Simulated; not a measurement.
Here is the system:

End structure of H on the unreconstructed (110) surface of CoAl (top plane Al + Co), one in a 1x1 cell, started at the site 'top Co':

```xyz
9
Lattice="2.8520 0.0000 0.0000 0.0000 4.0333 0.0000 0.0000 0.0000 25.5000" Properties=species:S:1:pos:R:3 pbc="T T T"
Al     0.0000     2.0166     9.6283
Co     1.4260     0.0000     9.8004
Al     0.0000     0.0000    11.7416
Co     1.4260     2.0166    11.7526
Al     0.0000     2.0166    13.7464
Co     1.4260     0.0000    13.7635
Al     0.0000     0.0000    15.9208
Co     1.4260     2.0166    15.7000
H      1.4260     2.0166    17.1958
```

Set-up: 9 atoms, 6.2 Å thick at the start under the adsorbate (thin: gaps and levels are the slab's own); mesh 10x8x1; 0.1 eV smearing; dipole correction on; 4 atoms held, the rest relaxed; held to the start's symmetry, so lower structures may exist; no spin, no spin-orbit, no U, no dispersion correction.

More negative is more strongly bound.

Task: Predict the adsorption energy against ½ H2(g) from PBE.

Result: -0.38 eV

Task: Estimate the change of the work function that PBE returns for this input.

Result: 0.14 eV

Task: What work function of the top face does PBE give?

Result: 4.99 eV
